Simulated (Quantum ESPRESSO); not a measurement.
Input and output of a self-consistent single point for MgTe2Mo2WSe2S2 (P1, 10 atoms in the cell) (Quantum ESPRESSO)

Level of theory: LDA (PZ), GBRV 1.5 ultrasoft (LDA) pseudopotentials (plane waves; Quantum ESPRESSO).

This input was run:

```fortran
&CONTROL
   calculation = 'scf'
   outdir = './tmp'
   pseudo_dir = './'
   tprnfor = .true.
   tstress = .true.
/
&SYSTEM
   ibrav = 0
   nat = 10
   ntyp = 6
   ecutwfc = 40
   ecutrho = 320
   occupations = 'smearing'
   smearing = 'marzari-vanderbilt'
   degauss = 0.0036749
/
&ELECTRONS
   conv_thr = 1e-10
   mixing_beta = 0.7
/
ATOMIC_SPECIES
Mg    24.3050  mg_lda_v1.4.uspp.F.UPF
Te   127.6000  te_lda_v1.uspp.F.UPF
Mo    95.9500  mo_lda_v1.uspp.F.UPF
W    183.8400  w_lda_v1.2.uspp.F.UPF
Se    78.9710  se_lda_v1.uspp.F.UPF
S     32.0600  s_lda_v1.4.uspp.F.UPF
ATOMIC_POSITIONS {crystal}
Mg    0.6826100000    0.3486300000    0.8556400000
Te    0.6666400000    0.3332800000    0.5167500000
Te    0.6666400000    0.3332800000    0.6398700000
Mo    0.3333100000    0.6666300000    0.1156400000
Mo    0.6667000000    0.3334100000    0.3469600000
W     0.3333100000    0.6666200000    0.5783400000
Se    0.6666400000    0.3332800000    0.0618900000
Se    0.6666500000    0.3333000000    0.1694500000
S     0.3333600000    0.6667100000    0.3959000000
S     0.3333500000    0.6667000000    0.2980500000
K_POINTS {automatic}
8 8 1  0 0 0
CELL_PARAMETERS {angstrom}
   3.3482100000     0.0000000000     0.0000000000
  -1.6740290000     2.8997250000     0.0000000000
   0.0000000000    -0.0002490000    30.9311300000
```

Log, with long lists cut:

```
     G-vector sticks info
     --------------------
     sticks:   dense  smooth     PW     G-vecs:    dense   smooth      PW
     Sum         877     439    151               195541    69367   13559

     bravais-lattice index     =            0
     lattice parameter (alat)  =       6.3272  a.u.
     unit-cell volume          =    2026.5713 (a.u.)^3
     number of atoms/cell      =           10
     number of atomic types    =            6
     number of electrons       =        88.00
     number of Kohn-Sham states=           53
     kinetic-energy cutoff     =      40.0000  Ry
     charge density cutoff     =     320.0000  Ry
     scf convergence threshold =      1.0E-10
     mixing beta               =       0.7000
     number of iterations used =            8  plain     mixing
     Exchange-correlation=  SLA  PZ   NOGX NOGC
                           (   1   1   0   0   0   0   0)

     crystal axes: (cart. coord. in units of alat)
               a(1) = (   1.000000   0.000000   0.000000 )
               a(2) = (  -0.499977   0.866052   0.000000 )
               a(3) = (   0.000000  -0.000074   9.238109 )

     reciprocal axes: (cart. coord. in units 2 pi/alat)
               b(1) = (  1.000000  0.577306  0.000005 )
               b(2) = ( -0.000000  1.154665  0.000009 )
               b(3) = (  0.000000 -0.000000  0.108247 )

     ./mg_lda_v1.4.uspp.F.UPF
     Pseudo is Ultrasoft, Zval = 10.0
     Using radial grid of  821 points,  7 beta functions with:
     Q(r) pseudized with  8 coefficients,  rinner =    1.200   1.200   1.200
                                                       1.200   1.200

     ./te_lda_v1.uspp.F.UPF
     Pseudo is Ultrasoft + core correction, Zval =  6.0
     Using radial grid of  891 points,  5 beta functions with:
     Q(r) pseudized with  6 coefficients,  rinner =    1.800   1.800   1.800
                                                       1.800   1.800

   [... lines left out ...]
         4        Mo     tau(   4) = (   0.0000101   0.5773279   1.0682950  )
         5        Mo     tau(   5) = (   0.5000026   0.2887247   3.2052544  )
         6        W      tau(   6) = (   0.0000151   0.5772848   5.3427681  )
         7        Se     tau(   7) = (   0.5000076   0.2886333   0.5717466  )
         8        Se     tau(   8) = (   0.5000076   0.2886426   1.5653976  )
         9        S      tau(   9) = (   0.0000201   0.5773763   3.6573675  )
        10        S      tau(  10) = (   0.0000151   0.5773749   2.7534185  )

     number of k points=    34  Marzari-Vanderbilt smearing, width (Ry)=  0.0037
                       cart. coord. in units 2pi/alat
        k(    1) = (   0.0000000   0.0000000   0.0000000), wk =   0.0312500
        k(    2) = (   0.0000000   0.1443331   0.0000012), wk =   0.0625000
        k(    3) = (   0.0000000   0.2886662   0.0000023), wk =   0.0625000
   [... 31 lines left out ...]

     Dense  grid:   195541 G-vectors     FFT dimensions: (  40,  40, 360)

     Smooth grid:    69367 G-vectors     FFT dimensions: (  25,  25, 240)

     Initial potential from superposition of free atoms

     starting charge      87.5973, renormalised to      88.0000

     negative rho (up, down):  6.015E-02 0.000E+00
     Self-consistent Calculation

     iteration #  1     ecut=    40.00 Ry     beta= 0.70
     Davidson diagonalization with overlap
     ethr =  1.00E-02,  avg # of iterations = 10.9

     negative rho (up, down):  6.880E-02 0.000E+00

     total energy              =     307.29102166 Ry
     estimated scf accuracy    <    1181.47628759 Ry

     iteration #  2     ecut=    40.00 Ry     beta= 0.70
     Davidson diagonalization with overlap
     c_bands:  4 eigenvalues not converged
     c_bands:  4 eigenvalues not converged
     c_bands:  5 eigenvalues not converged
     c_bands:  4 eigenvalues not converged
     c_bands:  4 eigenvalues not converged
     ethr =  1.00E-02,  avg # of iterations = 45.5

     negative rho (up, down):  5.638E-02 0.000E+00

     total energy              =    -927.48754848 Ry
     estimated scf accuracy    <   12097.23728027 Ry

     iteration #  3     ecut=    40.00 Ry     beta= 0.70
     Davidson diagonalization with overlap
     c_bands:  3 eigenvalues not converged
     ethr =  1.00E-02,  avg # of iterations = 37.5

     negative rho (up, down):  5.300E-02 0.000E+00

     total energy              =    -736.03396954 Ry
     estimated scf accuracy    <   11620.30985757 Ry

   [... 67 blocks of this kind left out ...]

     iteration # 71     ecut=    40.00 Ry     beta= 0.70
     Davidson diagonalization with overlap
     ethr =  8.04E-13,  avg # of iterations =  4.5

     negative rho (up, down):  6.315E-02 0.000E+00

     total energy              =    -751.18816225 Ry
     estimated scf accuracy    <          1.3E-10 Ry

     iteration # 72     ecut=    40.00 Ry     beta= 0.70
     Davidson diagonalization with overlap
     ethr =  1.48E-13,  avg # of iterations =  4.7

     negative rho (up, down):  6.315E-02 0.000E+00
     End of self-consistent calculation

          k = 0.0000 0.0000 0.0000 (  8637 PWs)   bands (ev):

   -69.7874 -67.8949 -55.8931 -55.7259 -37.2645 -37.1847 -37.1847 -32.2089
   -31.9722 -31.9721 -29.9867 -29.9434 -29.9433 -29.9045 -29.7593 -29.7592
    -9.1055  -8.7102  -8.1086  -7.8006  -7.3296  -6.7938  -0.4588  -0.2989
    -0.1245   1.6113   2.0975   2.0981   2.8415   2.8418   2.8898   3.1782
     3.1791   3.2115   3.8045   3.8048   3.8492   4.5350   4.5355   4.7149
     4.8962   5.5208   5.5269   5.5272   5.9629   7.3493   7.3507   7.7147
     7.7150   7.7480   7.7481   7.9958   7.9962

          k = 0.0000 0.1443 0.0000 (  8697 PWs)   bands (ev):

   -69.7873 -67.8938 -55.8903 -55.7231 -37.2642 -37.1866 -37.1851 -32.2039
   -32.0003 -31.9789 -29.9804 -29.9769 -29.9511 -29.8977 -29.7922 -29.7668
    -8.9096  -8.5273  -8.0030  -7.5301  -7.2612  -6.5979  -0.2142  -0.0398
     0.1350   1.7076   1.8911   2.2944   2.3371   2.4260   2.6906   2.8980
     2.9882   3.0405   3.4947   3.8864   3.9360   4.1599   4.7064   4.7718
     4.8606   5.1454   5.1659   5.3028   6.2233   7.1611   7.2603   7.2988
     7.4608   7.4929   7.6906   7.7101   8.4045

   [... 32 blocks of this kind left out ...]

     the Fermi energy is     6.1903 ev

!    total energy              =    -751.18816225 Ry
     estimated scf accuracy    <          2.8E-11 Ry
     smearing contrib. (-TS)   =      -0.00009971 Ry
     internal energy E=F+TS    =    -751.18806253 Ry

     The total energy is F=E-TS. E is the sum of the following terms:
     one-electron contribution =   -1597.53451967 Ry
     hartree contribution      =     814.67287863 Ry
     xc contribution           =    -200.01969538 Ry
     ewald contribution        =     231.69327388 Ry

     convergence has been achieved in  72 iterations

     negative rho (up, down):  6.315E-02 0.000E+00

     Forces acting on atoms (cartesian axes, Ry/au):

     atom    1 type  1   force =    -0.00000211   -0.00000035   -0.00000805
     atom    2 type  2   force =     0.00000380   -0.00000212    0.01557708
     atom    3 type  2   force =     0.00000386    0.00000511   -0.02045622
     atom    4 type  3   force =     0.00000540   -0.00000584   -0.00065506
     atom    5 type  3   force =     0.00001970   -0.00007351   -0.00000951
     atom    6 type  4   force =    -0.00000682   -0.00000194    0.00102356
     atom    7 type  5   force =    -0.00000237    0.00000725    0.02741899
     atom    8 type  5   force =    -0.00000240   -0.00000150   -0.02424596
     atom    9 type  6   force =    -0.00001199    0.00003550   -0.02105710
     atom   10 type  6   force =    -0.00000708    0.00003740    0.02241228

     Total force =     0.054295     Total SCF correction =     0.000016

     negative rho (up, down):  6.315E-02 0.000E+00
          total   stress  (Ry/bohr**3)                   (kbar)     P=      -44.05
  -0.00031201  -0.00000008  -0.00000001          -45.90       -0.01       -0.00
  -0.00000008  -0.00031221   0.00000000           -0.01      -45.93        0.00
  -0.00000001   0.00000000  -0.00027413           -0.00        0.00      -40.33

   JOB DONE.
```

The run converged in 72 iterations.

The starting cell comes from a database of computed structures (which also holds hypothetical and non-ambient phases and stackings), without a prior relaxation at this level. Spin-orbit coupling is off. Spin polarisation is off. With a pressure of about -4 GPa the cell is away from its equilibrium volume at this level.

Cost on one core of a shared machine: roughly 70 min.
